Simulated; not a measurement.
## Ir, response to strain

Base system: Ir in the fcc (Cu type) structure (space group Fm-3m, No. 225; a = 3.872 Å; relaxed with 0.1 eV smearing). Axes: x, y, z lie along the cube axes.

Strains are applied to the cell and any free atomic positions relax; under biaxial strain the out-of-plane vector relaxes too; under stress the whole cell relaxes.

Levels (PAW): PBE (420 eV, no SOC); PBEsol (420 eV, no SOC).

The base cell above is that of PBE; each level relaxes its own structures.

Notes on the quantities. energy relative to the base: free energy F.

| case | energy relative to the base, PBE | energy relative to the base, PBEsol |
|---|---|---|
| biaxial strain −3.74 %, plane normal [001], relaxed out of plane | +90 meV/atom | +96 meV/atom |
| biaxial strain −0.74 %, plane normal [001], relaxed out of plane | +3.2 meV/atom | +3.4 meV/atom |
| biaxial strain −3.50 %, plane normal [110], relaxed out of plane | +89 meV/atom | +95 meV/atom |
| isotropic strain +3.37 % | +140 meV/atom | +151 meV/atom |
| uniaxial strain ε_xx = −4.46 % | +58 meV/atom | +62 meV/atom |
| uniaxial strain ε_xx = −2.89 % | +23 meV/atom | +25 meV/atom |
| uniaxial strain ε_xx = +5.96 % | +82 meV/atom | +88 meV/atom |
| uniaxial strain ε_zz = +3.14 % | +24 meV/atom | +26 meV/atom |
| uniaxial strain ε_zz = +3.58 % | +31 meV/atom | +33 meV/atom |
| uniaxial stress, 3 GPa tension along x | +0.9 meV/atom | +0.8 meV/atom |
| uniaxial stress, 8 GPa tension along x | +6.6 meV/atom | +5.8 meV/atom |
| tensor shear ε_xz = +0.53 % | +1.3 meV/atom | +1.4 meV/atom |

The two levels differ by at most about 11 meV/atom. They put the cases in the same order.

Beyond what the load breaks, stability against distortions was not tested. All final runs are without spin polarisation.
